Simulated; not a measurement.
**zincblende CdTe (F-43m): a fit under hydrostatic pressure (both signs)**

Cell and atoms relaxed with r2SCAN to each stress σ (compression positive); gaps by r2SCAN with spin-orbit coupling, rigid bands (plane waves, PAW). Unloaded cell: a = b = c = 4.6370 Å, α = β = γ = 60.00°.

```tsv
σ (GPa)	ln(V/V₀) (%)	gap (eV)
0	0	0.906
-2.00	5.66	0.730
2.00	-4.47	1.048
10.00	-16.80	1.445
```

Question: Fit E_g = 0.906 eV + aσ + bσ² and ε = cσ + dσ² to the loaded rows by least squares.

Answer: a = 0.0801 eV/GPa, b = -0.00263 eV/GPa²; c = -2.56 %/GPa, d = 0.0879 %/GPa².

Question: One run was withheld, at σ = 5.00 GPa. Predict its gap and its ln(V/V₀), then set them beside the run.

Answer: E_g = 0.906 + (0.0801)(5.00) + (-0.00263)(5.00)² = 1.241 eV and ε = (-2.56)(5.00) + (0.0879)(5.00)² = -10.60 %. The run gave 1.222 eV and -9.87 %, misses of 0.019 eV and 0.73 percentage points.

Gaps are resolved to about 0.01 eV; third decimals are kept for the arithmetic. Every relaxation keeps the zincblende phase (space group F-43m under this load), so a transition, a distortion that breaks the symmetry or fracture can't show.
